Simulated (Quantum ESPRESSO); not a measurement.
Variants of one calculation on CsCl (P1, 2 atoms in the cell)

```yaml
crystal:
  lattice:
    - [4.14370, 0.00000, 0.00000]
    - [0.00000, 4.14370, 0.00000]
    - [0.00000, 0.00000, 4.14370]
  atoms:
    - { symbol: Cs, position: [0.00501, 0.00474, 0.00136] }
    - { symbol: Cl, position: [0.49831, 0.50063, 0.50733] }
```

Base run A: HSE06, PseudoDojo standard norm-conserving (PBE) pseudopotentials (Quantum ESPRESSO), self-consistent single point.

Its settings: ecutwfc = 60 Ry; occupations = smearing; smearing = gaussian; degauss = 0.000734986 Ry; input_dft = hse; nqx1 = 3; nqx2 = 3; nqx3 = 3; potentials = {Cs: Cs.upf, Cl: Cl.upf}; K_POINTS = automatic 3 3 3 0 0 0; conv_thr = 1e-10 Ry; mixing_beta = 0.4.

The starting cell comes from a database of computed structures (which also holds hypothetical and non-ambient phases and stackings), without a prior relaxation at this level. Its atoms were displaced at random from the sites of space group no. 221.

ΔF is the free energy per atom less that of run A. A dash stands where there is no value to compare (another energy zero or no entropy term, no result, no spin, no clean gap, or a mesh too coarse for one). Total energies depend on the potentials, the functional and any Hubbard or dispersion term, so they are compared only between runs that share all of them.

Runs D sample the zone with one or two k-points, far too few for so small a cell.

Runs:
- B: ecutwfc: 60 Ry → 50 Ry; input_dft: hse → default; nqx1: 3 → default; nqx2: 3 → default; nqx3: 3 → default; pseudopotentials: {Cs: Cs.upf, Cl: Cl.upf} → {Cs: Cs.pbe-spn-rrkjus_psl.1.0.0.UPF, Cl: Cl.pbe-nl-rrkjus_psl.1.0.0.UPF}; and 2 further keys [PBE]
- C: input_dft: hse → pbe0 [PBE0]
- D: nqx1: 3 → 1; nqx2: 3 → 1; nqx3: 3 → 1; K_POINTS: automatic 3 3 3 0 0 0 → automatic 1 1 1 0 0 0
- E: nqx1: 3 → 2; nqx2: 3 → 2; nqx3: 3 → 2; K_POINTS: automatic 3 3 3 0 0 0 → automatic 2 2 2 0 0 0
- F: ecutwfc: 60 Ry → 69 Ry
- G: ecutwfc: 60 Ry → 42 Ry
- H: conv_thr: 1e-10 Ry → 7.3e-05 Ry
- I: conv_thr: 1e-10 Ry → 1e-07 Ry
- J: exx_fraction: default → 0.35 [HSE06 form with exact-exchange fraction 0.35]

| run | ΔF (meV/atom) | largest force (eV/Å) | gap on the mesh (eV) | k-points |
|---|---|---|---|---|
| A | 0.00 | 0.032 | 6.563 | 14 |
| B | – | 0.031 | 5.201 | 14 |
| C | – | 0.032 | 7.288 | 14 |
| D | – | 0.104 | – | 1 |
| E | – | 0.020 | 6.538 | 8 |
| F | 0.18 | 0.032 | 6.563 | 14 |
| G | 10.7 | 0.032 | 6.561 | 14 |
| H | 0.02 | 0.031 | 6.561 | 14 |
| I | 0.00 | 0.032 | 6.563 | 14 |
| J | – | 0.032 | 7.121 | 14 |

Run G against A: The free energy rises by 10.7 meV/atom, the largest force stays at 0.032 eV/Å and the gap on the mesh hardly changes (6.563 to 6.561 eV).

Run J against A: The largest force stays at 0.032 eV/Å and the gap on the mesh goes from 6.563 to 7.121 eV.
